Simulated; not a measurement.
**CdS (Fm-3m, No. 225, 4 atoms in the cell; start mp-1181862; rocksalt, the high-pressure phase of CdS, here at zero pressure): bulk modulus B0 by level of theory**

No measured value is used here.

```json
[
 {"level (code)": "LDA", "value (GPa)": "…", "cell (Å³/atom)": "19.03"},
 {"level (code)": "PBEsol", "value (GPa)": "84.3", "cell (Å³/atom)": "19.65"},
 {"level (code)": "r²SCAN", "value (GPa)": "82.5", "cell (Å³/atom)": "20.27"}
]
```

Task: Fill in the missing entries.

Result: 
- LDA, value (GPa): 92.7

LDA, PBEsol, r²SCAN: the bulk modulus is −V dP/dV from two relaxed cells at ±2 % in volume. LDA, PBEsol, r²SCAN: the relaxation could not lower the start's symmetry, so the cell can be a saddle point above a distorted one. Each level is taken at its own relaxed cell. Cutoffs differ between the levels. The program's density-functional and Hartree–Fock values are scalar-relativistic unless marked +SOC, with PAW data made under PBE.

A start named mp-… is a Materials Project structure, which need not be a measured phase.
